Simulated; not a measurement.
# By hand: energy of one form of MgZn3O4 over another

Consider the energy of one form of MgZn3O4 over another. The value is E(A) − E(B), in meV per atom.

A: MgZn3O4 (C2), 32 atoms in the primitive cell, which is half the conventional cell given here; this is a structure built by hand that this text hasn't matched to a measured one. Conventional cell: a = 12.004 Å, b = 6.925 Å, c = 9.025 Å, α = 90.00°, β = 90.01°, γ = 90.00°.

B: MgZn3O4 (P1), 32 atoms in the cell; this is a structure built by hand that this text hasn't matched to a measured one. Conventional cell: a = 6.5639 Å, b = 6.5738 Å, c = 10.5232 Å, α = 90.00°, β = 90.00°, γ = 119.95°.

Method: PAW, neutral cells at 0 K with nuclei at rest, on structures from PBE. The program runs with its default PAW set. Other levels take these structures. The lattices are those relaxed with PBE, so at other levels the solids can be strained, which adds to the spread. Larger cells are relaxed from a start prepared with the learned potential CHGNet, on a coarser mesh till forces fall under 0.03 eV/Å, which some starts already meet. A dispersion term (D3(BJ), or D4 for r2SCAN) was computed beside these levels and is taken off wherever the name lacks it. The PAW files were made for PBE and serve at the other functionals too. Space groups of crystals are read within 0.01 Å. No phonons were computed, so the higher form may be unstable once its symmetry is let go.

Total energies of the cells in eV, at zero smearing width. They compare only within one column; the weights balance every element.

```json
[
 {"cell": "A: MgZn3O4 (C2)", "atoms": "32", "weight": "+1", "r2SCAN": "-56730.24536", "LDA": "-55460.75516"},
 {"cell": "B: MgZn3O4 (P1)", "atoms": "32", "weight": "−1", "r2SCAN": "-56731.35707", "LDA": "-55461.84086"}
]
```

r2SCAN: (-56730.24536) − (-56731.35707) = 1.112 eV; dividing by 32 atoms gives 35 meV/atom.

LDA: (-55460.75516) − (-55461.84086) = 1.086 eV; dividing by 32 atoms gives 34 meV/atom.

What follows from the r2SCAN value: Against the thermal energy at 300 K, k_BT = 25.9 meV, the difference of 34.7 meV per atom is 1.3 k_BT. To turn the order at 1000 K, where k_BT = 86.2 meV, the higher one would need 0.40 k_B per atom more entropy.
